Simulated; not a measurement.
Start of a relaxation of wurtzite GaN strained to wurtzite Ga0.75Sc0.25N, ordered (strained as in a stack):

```xyz
4
Lattice="3.3014 0.0000 0.0000 0.0000 5.2777 0.0000 -1.6507 0.0000 2.7647" Properties=species:S:1:pos:R:3 pbc="T T T"
Ga     0.0000     2.6369     1.8432
Ga     1.6507     5.2758     0.9216
N      0.0000     4.6252     1.8432
N      1.6507     1.9863     0.9216
```

Computed with PBE (plane waves to 420 eV, PAW). No spin–orbit coupling. Its k-point mesh 10×5×10, Fermi–Dirac width 0.01 eV.

Held fixed: cell quantities a, b, gamma; free forces relaxed under 0.02 eV/Å.

**Question.** What does it relax into, and how much energy is released?

**Answer.** The energy falls by 0.006 eV, and the end has space group Cmc2_1, which the start had and the run cannot lower.

```xyz
4
Lattice="3.3014 0.0000 0.0000 0.0000 5.2777 0.0000 -1.6507 0.0000 2.7579" Properties=species:S:1:pos:R:3 pbc="T T T"
Ga     0.0000     2.6365     1.8322
Ga     1.6507     5.2753     0.9257
N      0.0000     4.6256     1.8207
N      1.6507     1.9868     0.9372
```
